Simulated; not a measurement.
# SiO₂ under a change: x(Sn) = 0.25, 12 atoms, P-3m1

Start from SiO2 in a hypothetical layered form, the CdI2 type structure, not quartz (space group P-3m1, No. 164; a = 2.6703 Å, c = 4.5423 Å).

The other end (x = 1) is SnO2 in the same hypothetical form, not its usual rutile, the CdI2 type structure (space group P-3m1, No. 164): 13.17 Å³/atom, gap 2.52 eV.

Modification: Sn replaces 25.0 % of the Si, ordered as one whole Sn layer in every four cation layers, in a cell of 12 atoms (starting symmetry P-3m1) and fully relaxed.

Level of theory: r2SCAN+rVV10, PAW, 500 eV (without spin-orbit coupling). k-mesh 13×13×2 (Γ-centred); smearing 0.05 eV (Fermi–Dirac), for the changed cell.

| quantity | base | changed | shift |
|---|---|---|---|
| volume per atom | 9.35 Å³ | 10.40 Å³ | +1.05 Å³ |
| band gap | 7.21 eV | 4.01 eV | -3.20 eV |
| gap character (in this cell's own zone, which can be folded) | – | indirect, K–Γ (69 % along) → Γ | – |
| mixing energy | – | +0.224 eV/atom | – |
| deviation of the volume from the linear (Vegard-type) interpolation | – | +0.9 % | – |
| bowing parameter b of this ordering, from Eg = (1−x)Eg(0) + x Eg(1) − b x(1−x) | – | 10.8 eV | – |
| mean first-shell distances | – | Si–O 1.836 Å (end compound 1.787 Å), Sn–O 2.004 Å (end compound 2.090 Å) | – |

These are small ordered cells, not random alloys; other orderings at the same x differ. No symmetry-breaking start was tried, so stability is untested.
